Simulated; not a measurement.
Strongest site found for several adsorbates on rock-salt MgO (100) (Mg + O on top).

Host crystal: rock-salt MgO, with a band gap (PBE, scalar-relativistic without spin-orbit coupling).

Computed with PBE (plane waves to 420 eV, PAW).

Counted are starts at which the adsorbate stayed whole and on top. Thin slabs; no dispersion, zero-point or thermal terms; negative values mean binding against the listed reference. For Si, Pt, Ru and Li that is an atom of the bulk element, so a positive value means that the atom is less stable on the surface than in its bulk, not that the surface repels a free atom. These four sit closest to O, with the four Mg further out. The Li run ended with a moment of only 0.11 μB a cell, while a free Li atom has one unpaired electron.

```
adsorbate, area an adsorbate           reference   close to  E_ads (eV)  shortest bond to the host (Å)
----------------------------  ------------------  ---------  ----------  -----------------------------
H2O, 36 Å²                                H2O(g)         Mg  (withheld)                           2.24
CO, 36 Å²                                  CO(g)         Mg       -0.16                           2.45
Si, 36 Å²                     an atom of silicon   4 Mg + O        2.76                           1.86
NH3, 36 Å²                                NH3(g)         Mg  (withheld)                           2.28
Pt, 36 Å²                      an atom of fcc Pt   4 Mg + O        3.13                           1.97
Ru, 36 Å²                      an atom of hcp Ru   4 Mg + O        5.54                           1.95
Li, 36 Å²                      an atom of bcc Li   4 Mg + O  (withheld)                     (withheld)
```

### Question
Some entries are withheld; supply them.

### Answer

- H2O, 36 Å², E_ads (eV): -0.46
- NH3, 36 Å², E_ads (eV): -0.38
- Li, 36 Å², E_ads (eV): 0.90
- Li, 36 Å², shortest bond to the host (Å): 1.85
